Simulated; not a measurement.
Consider the following.

```xyz
2
Lattice="0.0000 2.9533 2.9533 2.9533 0.0000 2.9533 2.9533 2.9533 0.0000" Properties=species:S:1:pos:R:3 pbc="T T T"
Al     0.0000     0.0000     0.0000
Sb     4.4300     4.4300     4.4300
```

These are r2SCAN with spin-orbit coupling, rigid bands (plane waves, PAW) values and carry that method's errors. Condition of this run: hydrostatic pressure 10 GPa (the target of the relaxation). Geometry: cell and atoms relaxed with r2SCAN, then loaded as said.

What conductivity effective mass do dilute holes have at 300 K?

0.36 mₑ.

Predict the electron conductivity mass (n e² τ/σ) at 300 K, by direction if it differs.

0.34 mₑ.

And the band gap?

1.06 eV at this level; semilocal functionals usually fall short of the measured gap.

Rigid bands, one relaxation time for all states, no polarons.
